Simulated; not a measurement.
Terminations of the (111)B surface of zinc-blende CdTe (Te plane on top), measured from the surface '2x2 with 2 H on 4 top atoms'. Atoms come from or go to: C: graphite, Cd: hcp Cd, H: ½ H2(g), Mg: hcp Mg, N: ½ N2(g), S: ⅛ S8(g), Si: silicon, Te: trigonal Te. ΔE is the energy of forming the row's surface from that one (negative: more stable at these reservoirs); the vacuum level's shift is aligned on the shared bottom. No zero-point or thermal terms. These are constructed structures in small cells; real faces may alloy, dewet or reconstruct in larger ones, and not all known structures of the face are among them. Slabs of about 16 Å with all that they carry, Fermi-Dirac smearing of 0.025 eV. Bottom of the slabs: H caps. Relaxed from the named starts with such symmetry as they have, on meshes of like density; energies extrapolated to zero smearing; no spin-orbit coupling, no U. Spin-polarised runs, if any, are marked in brackets, and their order is one that fits the cell; the others ran without spin. Where a second, spin-polarised start was run, the lower counts. A dash marks a value that is undefined for that row (no clear gap, or no work function of a gapped slab) or was not read reliably on its mesh.

Method: PBE (plane waves to 420 eV, PAW).

| surface | atoms added per 1x1 | ΔE per 1x1 (eV) | slab gap (eV) | shift of the vacuum level (eV) | work function (eV) |
|---|---|---|---|---|---|
| 2x2 Si adatom at T4 | -0.5 H, +0.25 Si | 0.25 | 1.07 | 0.20 | – |
| relaxed from the ideal Te-terminated 1x1 | -0.5 H | [?] | – | 0.94 | 6.02 |
| 2x2 Te adatom at T1 | -0.5 H, +0.25 Te | 0.35 | – | 0.31 | 5.48 |
| 2x2 Mg adatom at T4 (3 Mg–Te bonds formed) | -0.5 H, +0.25 Mg | -0.21 | 0.92 | -0.50 | – |
| 2x2 Te vacancy [spin start, no net moment] | -0.5 H, -0.25 Te | 0.11 | – | 0.54 | – |
| 2x2 with 2 NH2 on 4 top atoms | +0.5 H, +0.5 N | -0.07 | [?] | -0.10 | – |
| SH on every top atom (like top atoms buckled by 0.9 Å) | +0.5 H, +1 S | 0.34 | – | 0.75 | 4.99 |
| 2x2 Te adatom at H3 | -0.5 H, +0.25 Te | 0.26 | 0.39 | 0.15 | – |
| NH2 on every top atom (like top atoms buckled by 1.1 Å) | +1.5 H, +1 N | 0.42 | 0.24 | -0.85 | – |
| H on every top atom (like top atoms buckled by 0.8 Å) | +0.5 H | 0.83 | 0.24 | -0.61 | – |
| CH3 on every top atom (like top atoms buckled by 1.2 Å) | +1 C, +2.5 H | 0.21 | – | -1.30 | – |
| 2x2 Cd adatom at T1 [spin, 0.4 μB a cell] | +0.25 Cd, -0.5 H | 0.28 | – | -0.30 | 4.79 |

Q: Fill in the missing entries.

A: 
- relaxed from the ideal Te-terminated 1x1, ΔE per 1x1 (eV): 0.30
- 2x2 with 2 NH2 on 4 top atoms, slab gap (eV): 1.05
